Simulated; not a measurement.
## CuAu under a change: uniaxial strain ε_yy = +3.62 %

The reference is CuAu (space group P4/mmm, No. 123; a = 2.869 Å, c = 3.645 Å; relaxed with 0.1 eV smearing). Axes: x, y, z lie along a, b, c of the conventional cell.

Now apply this change: uniaxial strain ε_yy = +3.62 %, all other strain components held at zero; the atoms relax in the strained cell.

Level of theory: PBE, scalar-relativistic without spin-orbit coupling. k-mesh 20×20×16 (Γ-centred); smearing 0.1 eV (Fermi–Dirac).

```json
[
 {"quantity": "space group", "base": "P4/mmm (No. 123)", "changed": "Pmmm (No. 47)", "shift": "–"},
 {"quantity": "energy relative to the base (free energy F)", "base": "0 meV/atom", "changed": "+8.8 meV/atom", "shift": "+8.8 meV/atom"},
 {"quantity": "pressure (mean of the normal stresses, compression positive)", "base": "0.0 GPa", "changed": "-4.5 GPa", "shift": "-4.5 GPa"},
 {"quantity": "band gap", "base": "zero", "changed": "zero", "shift": "–"},
 {"quantity": "stress (xx, yy, zz, yz, xz, xy; compression positive)", "base": "–", "changed": "(-4.0, -4.9, -4.4, 0.0, 0.0, 0.0) GPa", "shift": "–"}
]
```

Final structure:

```
CELL_PARAMETERS angstrom
      2.86941     0.00000     0.00000
      0.00000     2.97328     0.00000
      0.00000     0.00000     3.64523
ATOMIC_POSITIONS crystal
  Cu 0.50000 0.50000 0.50000
  Au 0.00000 0.00000 0.00000
```

Whether these cells are dynamically stable was not tested. The final runs are not spin-polarised.
